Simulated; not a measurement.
Start of a relaxation of a one-dimensional As body, 2 atoms a period:

```
CELL_PARAMETERS angstrom
     12.50000     0.00000     0.00000
      0.00000    11.00000     0.00000
      0.00000     0.00000     3.32330
ATOMIC_POSITIONS crystal
  As 0.44423 0.50000 0.00000
  As 0.55577 0.50000 0.50000
```

These are PBE (plane waves to 420 eV, PAW) values and carry that method's errors. Mesh 1×1×92. No spin polarisation. One-dimensional cell, images about 11 Å apart. A hypothetical model. Values not marked SOC lack spin–orbit coupling. Fermi–Dirac width 0.02 eV. Atoms and the period are free within the starting symmetry (Pmma), which keeps all As–As bonds equal; bond alternation was not tried, so the end point need not be the chain's lowest state.

What does it relax into, and how much energy is released?

The free energy falls by 0.578 eV a period.

```
CELL_PARAMETERS angstrom
     12.50000     0.00000     0.00000
      0.00000    11.00000     0.00000
      0.00000     0.00000     3.44936
ATOMIC_POSITIONS crystal
  As 0.43577 0.50000 0.00000
  As 0.56423 0.50000 0.50000
```
